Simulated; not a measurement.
System: MgB₄ (Pnma, No. 62). Method: LDA (plane waves, PAW).

Numerical settings: plane-wave cutoff 520 eV, 8×6×6 k mesh (along the axes of the cell as run), Fermi–Dirac smearing 0.01 eV, scalar-relativistic PAW data made under PBE.

Cell (measured lattice):

```xyz
20
Lattice="4.4280 0.0000 0.0000 0.0000 5.4640 0.0000 0.0000 0.0000 7.4720" Properties=species:S:1:pos:R:3 pbc="T T T"
Mg     1.1070     3.0124     6.4530
Mg     1.1070     0.2804     4.7550
Mg     3.3210     2.4516     1.0190
Mg     3.3210     5.1836     2.7170
B      1.1070     3.9587     1.1676
B      1.1070     1.2267     2.5684
B      3.3210     1.5053     6.3044
B      3.3210     4.2373     4.9036
B      1.1070     0.3170     1.0954
B      1.1070     3.0490     2.6406
B      3.3210     5.1470     6.3766
B      3.3210     2.4150     4.8314
B      0.2564     3.4466     4.2249
B      1.9576     0.7146     6.9831
B      2.4704     2.0174     3.2471
B      4.1716     4.7494     0.4889
B      4.1716     2.0174     3.2471
B      2.4704     4.7494     0.4889
B      1.9576     3.4466     4.2249
B      0.2564     0.7146     6.9831
```

### Question
Predict the band gap, smallest direct gap on the k points sampled and Γ–Γ gap.

### Answer

- band gap: 0.25 eV (indirect)
- smallest direct gap on the k points sampled: 0.69 eV
- Γ–Γ gap: 0.76 eV

Note: cell and atoms aren't relaxed at this level (largest force component 0.44 eV/Å, pressure -8.4 GPa).

The computed numbers hold no vibrational or temperature effects.

Computing time: around 2.2 core-minutes (rough).
